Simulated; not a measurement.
Hypothetical P6_3mc GeSe, response to strain

Take GeSe (space group P6_3mc, No. 186; a hypothetical phase, not in the database extracts checked) as the base.

```
GeSe
1.0
    4.71033     0.00000     0.00000
   -2.35516     4.07926     0.00000
    0.00000     0.00000     5.68483
Ge Se
2 2
Cartesian
  2.35516   1.35975   0.23645
  0.00000   2.71951   3.07887
  2.35516   1.35975   3.31770
  0.00000   2.71951   0.47529
```

Strains are applied to the cell and any free atomic positions relax. At -5.48 % the atoms relax into a different structure, P6_3/mmc (No. 194), with Ge and Se in common flat layers; the other rows stay P6_3mc.

The values are results of PBEsol, scalar-relativistic without spin-orbit coupling, earlier PAW set, not measurements.

Notes on the quantities. pressure: mean of the normal stresses, compression positive.

| isotropic strain (%) | pressure (GPa) |
|---|---|
| -5.48 | 9.8 |
| 0 | 0.0 |
| 0.38 | ? |
| 2.18 | -2.2 |
| 3.5 | -3.2 |
| 3.72 | -3.4 |
| 5.03 | -4.1 |

Problem. Fit P = P₀ − Bδ + Cδ² with δ = (1 + ε)³ − 1 to the rows shown and predict the withheld row.

Solution. Least squares on the printed values gives P₀ = 0.1 GPa, B = 44.2 GPa (at held cell shape; a coefficient fitted across both structures, not the bulk modulus of the P6_3mc phase), C = 114 GPa (largest residual 0.1 GPa); this predicts -0.3 GPa, and the run gives -0.4 GPa, in agreement.

The mesh was chosen for an insulator and is coarse for the gapless case. Whether these cells are dynamically stable was not tested. All final runs are without spin polarisation.
